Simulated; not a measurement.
## Effect of isotropic strain −0.75 % on CdGa2Te4

Take CdGa2Te4 (space group I-4, No. 82; a = 6.1049 Å, c = 11.7879 Å) as the base.

Perturbation: every lattice vector is shortened by 0.75 %; the atoms relax in the strained cell.

Calculations: PBEsol, scalar-relativistic without spin-orbit coupling. Γ-centred 8×8×8 mesh, Fermi–Dirac width 0.05 eV.

- Volume per atom: 30.68 Å³ (base 31.38 Å³)
- Shortest interatomic distance: 4.951 bohr (base 4.971 bohr)
- Energy relative to the base (free energy F): +1.6 meV/atom
- Band gap: 1.05 eV (base 1.13 eV)
- Gap character: indirect, Γ → M (base direct at Γ)
- Width of the top valence band: 1.12 eV (base 1.05 eV)
- Electron mass: 0.23 mₑ along k, 0.34 mₑ across (at M) (base 0.19 mₑ along c, 0.091 mₑ across (at Γ))
- Valence-band top at Γ (three highest levels, from the VBM): 0.00, 0.00, -0.29 eV (base 0.00, 0.00, -0.24 eV)
- Valley order (the lowest conduction-band minima on the path, energy above the VBM, named in the base's zone): M (1/2, 1/2, 1/2) 1.05 eV; Γ 1.16 eV; X (0, 0, 1/2) 1.21 eV (base Γ 1.13 eV; M (1/2, 1/2, 1/2) 1.14 eV; X (0, 0, 1/2) 1.25 eV)
- Largest internal atomic displacement: 0.024 Å

Cost of the whole job for the changed cell (relaxation, final SCF and bands): roughly 10 core-minutes.

With Te present, leaving out spin-orbit coupling can change the band edges. Effective masses come from finite differences of ±0.01 Å⁻¹. Along k means along the line from Γ to the band edge. No phonon test of stability was made.
